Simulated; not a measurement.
# Si: response to strain

Take Si in the diamond structure (space group Fd-3m, No. 227) as the base.

```
Si
1.0
    0.00000     2.70105     2.70105
    2.70105     0.00000     2.70105
    2.70105     2.70105     0.00000
Si
2
Direct
  0.00000   0.00000   0.00000
  0.25000   0.25000   0.25000
```

Cartesian axes are those of the cell as printed.

Strains are applied to the cell and any free atomic positions relax.

Level of theory: LDA (PAW, without spin-orbit coupling).

Candidates:
(a) tensor shear ε_xy = +2.00 %
(b) tensor shear ε_xy = +0.86 %
(c) tensor shear ε_xy = +1.43 %
(d) tensor shear ε_xy = +1.14 %
(e) tensor shear ε_xy = +0.57 %

Notes on the quantities. energy relative to the base: free energy F.

Task: Order them by energy relative to the base, highest first.

Result: (a) tensor shear ε_xy = +2.00 % (+7.4 meV/atom), (c) tensor shear ε_xy = +1.43 % (+3.8 meV/atom), (d) tensor shear ε_xy = +1.14 % (+2.4 meV/atom), (b) tensor shear ε_xy = +0.86 % (+1.4 meV/atom), (e) tensor shear ε_xy = +0.57 % (+0.6 meV/atom)

Whether these cells are dynamically stable was not tested.
